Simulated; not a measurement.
Defect: O vacancy in cubic BaSnO3, charge state +2. All values below come from PBE, PAW (plane waves to 420 eV).

Cell of 60 host sites held at the relaxed PBE lattice; one k-point at (0.250, 0.250, 0.250); Fermi-Dirac width 0.05 eV, spin-restricted; finite-size errors left in. No zero-point or tunnelling terms. Spin-orbit coupling is left out. PBE gaps are too small, and in this host the defect's levels may merge with the bands. The host phase is not the lowest at 0 K, so the defect can set off distortions of the whole cell. The charge state is imposed; whether it is stable for some Fermi level was not computed. Forms of the defect that were not tried may lie lower.

Barriers: single points on a 2×2×2 k-point mesh shifted by half a step at the bands' geometries.

Relaxed starting cell (atoms counted from 1):

```yaml
crystal:
  lattice:
    - [8.35194, 0.00000, 0.00000]
    - [0.00000, 8.35194, 0.00000]
    - [0.00000, 0.00000, 12.52792]
  atoms:
    - { symbol: Ba, position: [0.99079, 0.99996, 0.99505] }
    - { symbol: Ba, position: [0.99095, 0.00017, 0.33934] }
    - { symbol: Ba, position: [0.99976, 0.00041, 0.66728] }
    - { symbol: Ba, position: [0.99089, 0.50026, 0.99649] }
    - { symbol: Ba, position: [0.99081, 0.50010, 0.33798] }
    - { symbol: Ba, position: [0.99886, 0.50031, 0.66725] }
    - { symbol: Ba, position: [0.50735, 0.00050, 0.99505] }
    - { symbol: Ba, position: [0.50771, 0.00072, 0.33932] }
    - { symbol: Ba, position: [0.49880, 0.00031, 0.66728] }
    - { symbol: Ba, position: [0.50754, 0.50053, 0.99643] }
    - { symbol: Ba, position: [0.50764, 0.50037, 0.33818] }
    - { symbol: Ba, position: [0.49963, 0.50033, 0.66728] }
    - { symbol: Sn, position: [0.24936, 0.26305, 0.16724] }
    - { symbol: Sn, position: [0.24923, 0.25013, 0.50022] }
    - { symbol: Sn, position: [0.24913, 0.24998, 0.83433] }
    - { symbol: Sn, position: [0.24948, 0.73760, 0.16723] }
    - { symbol: Sn, position: [0.24931, 0.75070, 0.50015] }
    - { symbol: Sn, position: [0.24920, 0.75052, 0.83422] }
    - { symbol: Sn, position: [0.74911, 0.24831, 0.16721] }
    - { symbol: Sn, position: [0.74935, 0.25044, 0.50174] }
    - { symbol: Sn, position: [0.74920, 0.25039, 0.83277] }
    - { symbol: Sn, position: [0.74914, 0.75225, 0.16724] }
    - { symbol: Sn, position: [0.74927, 0.75028, 0.50174] }
    - { symbol: Sn, position: [0.74916, 0.75021, 0.83275] }
    - { symbol: O, position: [0.24954, 0.00043, 0.51340] }
    - { symbol: O, position: [0.24943, 0.00025, 0.82113] }
    - { symbol: O, position: [0.25179, 0.50033, 0.16688] }
    - { symbol: O, position: [0.24904, 0.50039, 0.47943] }
    - { symbol: O, position: [0.24887, 0.50030, 0.85491] }
    - { symbol: O, position: [0.75091, 0.00029, 0.16734] }
    - { symbol: O, position: [0.74929, 0.00038, 0.49593] }
    - { symbol: O, position: [0.74884, 0.00025, 0.83840] }
    - { symbol: O, position: [0.74797, 0.50026, 0.16714] }
    - { symbol: O, position: [0.74952, 0.50033, 0.50308] }
    - { symbol: O, position: [0.74954, 0.50034, 0.83126] }
    - { symbol: O, position: [0.00431, 0.23614, 0.16747] }
    - { symbol: O, position: [0.99997, 0.25192, 0.49813] }
    - { symbol: O, position: [0.99983, 0.25163, 0.83630] }
    - { symbol: O, position: [0.00462, 0.76419, 0.16768] }
    - { symbol: O, position: [0.99999, 0.74858, 0.49919] }
    - { symbol: O, position: [0.99982, 0.74874, 0.83494] }
    - { symbol: O, position: [0.49378, 0.23278, 0.16697] }
    - { symbol: O, position: [0.49861, 0.25255, 0.49963] }
    - { symbol: O, position: [0.49853, 0.25253, 0.83513] }
    - { symbol: O, position: [0.49427, 0.76717, 0.16687] }
    - { symbol: O, position: [0.49854, 0.74839, 0.49826] }
    - { symbol: O, position: [0.49852, 0.74825, 0.83643] }
    - { symbol: O, position: [0.24855, 0.21680, 0.00664] }
    - { symbol: O, position: [0.24948, 0.21818, 0.32791] }
    - { symbol: O, position: [0.24855, 0.27262, 0.66729] }
    - { symbol: O, position: [0.24857, 0.78262, 0.00658] }
    - { symbol: O, position: [0.24992, 0.78413, 0.32774] }
    - { symbol: O, position: [0.24980, 0.72805, 0.66719] }
    - { symbol: O, position: [0.74880, 0.25638, 0.00113] }
    - { symbol: O, position: [0.74867, 0.25688, 0.33335] }
    - { symbol: O, position: [0.75027, 0.24358, 0.66723] }
    - { symbol: O, position: [0.74988, 0.74398, 0.00114] }
    - { symbol: O, position: [0.74939, 0.74409, 0.33337] }
    - { symbol: O, position: [0.74830, 0.75704, 0.66720] }
```
Cell charge +2.

End state 1 differs by these moves (Å; atoms that move under 0.08 Å are left out):

```json
[
 {"atom": "1", "element": "Ba", "Δx": "0.01", "Δy": "-0.06", "Δz": "0.07"},
 {"atom": "7", "element": "Ba", "Δx": "-0.01", "Δy": "-0.06", "Δz": "0.07"},
 {"atom": "13", "element": "Sn", "Δx": "0.00", "Δy": "-0.10", "Δz": "0.16"},
 {"atom": "15", "element": "Sn", "Δx": "0.00", "Δy": "0.00", "Δz": "-0.17"},
 {"atom": "16", "element": "Sn", "Δx": "0.00", "Δy": "0.10", "Δz": "-0.02"},
 {"atom": "25", "element": "O", "Δx": "0.00", "Δy": "-0.01", "Δz": "-0.18"},
 {"atom": "26", "element": "O", "Δx": "0.00", "Δy": "0.06", "Δz": "0.33"},
 {"atom": "27", "element": "O", "Δx": "-0.01", "Δy": "-0.06", "Δz": "-0.17"},
 {"atom": "28", "element": "O", "Δx": "0.00", "Δy": "0.01", "Δz": "0.28"},
 {"atom": "29", "element": "O", "Δx": "0.00", "Δy": "-0.06", "Δz": "-0.11"},
 {"atom": "36", "element": "O", "Δx": "0.02", "Δy": "0.12", "Δz": "-0.19"},
 {"atom": "38", "element": "O", "Δx": "0.05", "Δy": "-0.01", "Δz": "0.11"},
 {"atom": "39", "element": "O", "Δx": "-0.04", "Δy": "-0.12", "Δz": "0.01"},
 {"atom": "42", "element": "O", "Δx": "-0.01", "Δy": "0.15", "Δz": "-0.14"},
 {"atom": "44", "element": "O", "Δx": "-0.06", "Δy": "-0.01", "Δz": "0.17"},
 {"atom": "45", "element": "O", "Δx": "0.04", "Δy": "-0.14", "Δz": "0.01"},
 {"atom": "48", "element": "O", "Δx": "0.01", "Δy": "-1.75", "Δz": "1.86"},
 {"atom": "49", "element": "O", "Δx": "-0.04", "Δy": "0.28", "Δz": "0.13"},
 {"atom": "50", "element": "O", "Δx": "0.04", "Δy": "-0.20", "Δz": "-0.05"},
 {"atom": "51", "element": "O", "Δx": "0.01", "Δy": "-0.27", "Δz": "-0.08"},
 {"atom": "52", "element": "O", "Δx": "0.00", "Δy": "-0.29", "Δz": "0.04"},
 {"atom": "53", "element": "O", "Δx": "-0.01", "Δy": "0.20", "Δz": "0.04"},
 {"atom": "56", "element": "O", "Δx": "-0.04", "Δy": "0.06", "Δz": "0.04"}
]
```

Question: Estimate the forward and backward barriers to end state 1 that PBE, PAW returns for this input.

Answer: forward 0.66 eV, backward 0.68 eV; at the saddle point atom 48 has neighbours 2 Ba at 2.51; Sn at 1.94 Å. The saddle point's order was not checked, and it lies on a symmetry element of the cell, where a band can be held.

End state 2 differs by these moves (Å; atoms that move under 0.08 Å are left out):

```csv
atom,element,Δx,Δy,Δz
1,Ba,0.07,0.07,0.00
2,Ba,0.07,0.07,0.00
4,Ba,0.07,-0.07,-0.02
5,Ba,0.07,-0.07,0.02
7,Ba,-0.07,0.07,0.02
8,Ba,-0.07,0.07,-0.02
10,Ba,-0.07,-0.07,0.00
11,Ba,-0.07,-0.07,0.00
13,Sn,-0.02,-0.11,0.00
16,Sn,0.10,0.11,0.00
22,Sn,-0.11,-0.02,0.00
25,O,0.02,-0.01,-0.16
26,O,0.02,-0.01,0.16
27,O,-0.15,0.04,0.01
28,O,0.01,0.01,0.22
29,O,0.01,0.01,-0.22
30,O,0.12,-0.04,0.00
33,O,0.13,0.05,0.01
36,O,-0.04,0.13,0.00
39,O,1.90,1.93,-0.01
40,O,-0.01,0.02,0.18
41,O,-0.01,0.02,-0.18
42,O,0.04,0.14,0.00
45,O,0.04,-0.13,0.01
46,O,0.01,0.02,-0.24
47,O,0.00,0.01,0.23
48,O,0.06,0.27,-0.07
49,O,0.05,0.26,0.07
50,O,-0.06,-0.16,0.00
51,O,-0.28,-0.27,0.00
52,O,-0.28,-0.27,0.00
53,O,0.18,0.17,0.00
57,O,0.26,0.04,0.07
58,O,0.28,0.05,-0.07
59,O,-0.18,-0.04,0.00
```

Question: What is the computed forward and backward barriers to end state 2 (PBE, PAW)?

Answer: forward 0.87 eV, backward 0.87 eV; at the saddle point atom 39 has neighbours 2 Ba at 2.51; Sn at 1.93 Å. The saddle point's order was not checked, and it lies on a symmetry element of the cell, where a band can be held.
